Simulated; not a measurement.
Take PbO (space group P4/nmm, No. 129; a = 4.034 Å, c = 4.995 Å; layered, stacked along the Cartesian z axis) as the base.

Now apply this change: the layers are restacked (one layer a cell, next layer shifted by [1/2, 0], start Cmcm; a/√3 is a third of the long diagonal of a hexagonal layer's cell, and shifts in brackets are in units of the in-plane vectors) and relaxed.

Levels (PAW): PBE-D3(BJ) (420 eV, spin-orbit coupling left out); PBE+SOC (420 eV, spin-orbit coupling included).

The geometry is relaxed with PBE-D3(BJ).

| Item | Value |
|---|---|
| PBE-D3(BJ) gap character | indirect, k = (0.111, 0.111, 0) in the run's primitive reciprocal basis → Σ₀–Γ (17 % along) |
| PBE-D3(BJ) band gap | 1.89 eV |
| PBE-D3(BJ) smallest direct gap | 2.15 eV |
| PBE-D3(BJ) width of the top valence band | 1.52 eV |

Question: Predict the gap character, band gap, smallest direct gap and width of the top valence band from PBE+SOC.

Answer: The gap character (in this cell's own zone, which can be folded) becomes indirect, k = (0.111, 0.111, 0) in the run's primitive reciprocal basis → Y (PBE-D3(BJ): indirect, k = (0.111, 0.111, 0) in the run's primitive reciprocal basis → Σ₀–Γ (17 % along)); the band gap drops by 0.035 eV (1.89 eV → 1.85 eV); the smallest direct gap shrinks by 0.092 eV (2.15 eV → 2.05 eV); the width of the top valence band stays essentially unchanged (1.52 eV against 1.51 eV).

Single points use the geometry relaxed with PBE-D3(BJ). Differences between runs with and without spin-orbit coupling are approximate. Spin-orbit coupling, missing from the scalar runs, can matter with Pb. Whether these cells are dynamically stable was not tested. The program warned that a D3 coordination switch lies within reach, so dispersion energies are less smooth here. k-point labels follow each cell's own Brillouin zone.
